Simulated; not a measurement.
Wurtzite MgSe (model structure): properties by level of theory

```tsv
level (code)	equilibrium lattice constant a (Å)	c axis length (Å)
LDA	(withheld)	6.715
PBE	4.256	6.868
PBEsol	4.218	6.790
r²SCAN	4.221	6.817
HSE06	4.228	6.816
```

What belongs in the gaps?


- LDA, equilibrium lattice constant a (Å): 4.172

The program's density-functional and Hartree–Fock values are scalar-relativistic unless marked +SOC, with PAW data made under PBE.

Computed values are for the static lattice.

A model structure was made by putting elements into a prototype or built by hand; it is no filed structure, need not be a known phase, and can be a saddle point held by its symmetry.
